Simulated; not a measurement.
Starting structure for a constructed model of the (111) surface of fcc Ir, (√3x√3)R30° layer of In, one a cell, on the site that continues the host's stacking (bottom of the slab: a bare face, its two planes held).

```yaml
crystal:
  lattice:
    - [4.10580, 2.37048, 0.00000]
    - [-4.10580, 2.37048, 0.00000]
    - [0.00000, 0.00000, 30.00000]
  atoms:
    - { symbol: Ir, position: [0.00000, 0.66667, 0.27224] }
    - { symbol: Ir, position: [0.33333, 0.33333, 0.27224] }
    - { symbol: Ir, position: [0.66667, 0.00000, 0.27224] }
    - { symbol: Ir, position: [0.00000, 0.33333, 0.34674] }
    - { symbol: Ir, position: [0.33333, 0.00000, 0.34674] }
    - { symbol: Ir, position: [0.66667, 0.66667, 0.34674] }
    - { symbol: Ir, position: [0.00000, 0.00000, 0.42123] }
    - { symbol: Ir, position: [0.33333, 0.66667, 0.42123] }
    - { symbol: Ir, position: [0.66667, 0.33333, 0.42123] }
    - { symbol: Ir, position: [0.00000, 0.66667, 0.49573] }
    - { symbol: Ir, position: [0.33333, 0.33333, 0.49573] }
    - { symbol: Ir, position: [0.66667, 0.00000, 0.49573] }
    - { symbol: Ir, position: [0.00000, 0.33333, 0.57023] }
    - { symbol: Ir, position: [0.33333, 0.00000, 0.57023] }
    - { symbol: Ir, position: [0.66667, 0.66667, 0.57023] }
    - { symbol: Ir, position: [0.00000, 0.00000, 0.64473] }
    - { symbol: Ir, position: [0.33333, 0.66667, 0.64473] }
    - { symbol: Ir, position: [0.66667, 0.33333, 0.64473] }
    - { symbol: In, position: [0.00000, 0.66667, 0.72776] }
```

These are PBE (plane waves to 420 eV, PAW) values and carry that method's errors.

Set-up: 19 atoms, 13.7 Å thick at the start with caps and adatoms (thin: gaps and levels are the slab's own); mesh 9x9x1; 0.1 eV smearing; dipole correction on; 6 atoms held, the rest relaxed; start symmetry kept, larger cells not searched; no spin, no spin-orbit, no U. Held atoms (counted from 1): 1, 2, 3, 4, 5, 6.

Task: Which atoms move most when this structure relaxes, how far, and what energy is gained?

Result: the energy falls by 0.057 eV. It is one candidate, not shown to be the stable structure of the face. Moves over a fifth of the largest (Å, atoms counted from 1):

```tsv
atom	Δx	Δy	Δz
In19	0.00	0.00	-0.18
Ir16	-0.01	0.01	-0.04
Ir17	0.01	0.01	-0.04
Ir18	0.00	-0.01	-0.04
```

Path of the relaxation:

```csv
step,E − E_final (eV),largest force component (eV/Å)
1,0.057,0.535
2,0.030,0.432
3,0.001,0.063
4,0.000,0.007
```
